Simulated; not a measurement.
```
CELL_PARAMETERS angstrom
     16.50000     0.00000     0.00000
      0.00000    16.00000     0.00000
      0.00000     0.00000     4.02333
ATOMIC_POSITIONS crystal
  Os 0.34203 0.50982 0.00000
  Os 0.42926 0.35401 0.00000
  Os 0.41256 0.44793 0.50000
  Os 0.41277 0.63617 0.00000
  Os 0.50000 0.50000 0.00000
  Os 0.50000 0.60413 0.50000
  Os 0.57074 0.35401 0.00000
  Os 0.58744 0.44793 0.50000
  Os 0.58723 0.63617 0.00000
  Os 0.65797 0.50982 0.00000
```

Calculation: PBE (plane waves to 420 eV, PAW). Mesh 1×1×14. No spin polarisation, so a magnetic state wasn't tested. One-dimensional cell, images about 11 Å apart. A model structure. Only distortions within the start's symmetry and period were free. Values not marked SOC lack spin–orbit coupling. Buckling under compression is shut out by symmetry and the short period.

Q: Say what this body is, and give its properties.

A: Bare Os wire along [0001], 10 atoms a period. An idealised model, cut from the bulk lattice.
```
Quantity                                                                                                             Value
--------------------------------------------------------------------  ----------------------------------------------------
largest distance between nuclei across the axis                                                                     5.21 Å
energy over the bulk Os                                                                                     +2126 meV/atom
PBE gap                                                                                               none (under 0.01 eV)
crossings of the Fermi level between Γ and the zone edge (49 points)  6, each for both spins (ideal conductance 6 × 2e²/h)
work function (PBE)                                                                                                4.36 eV
axial stiffness dF/dε                                                                                               154 nN
```
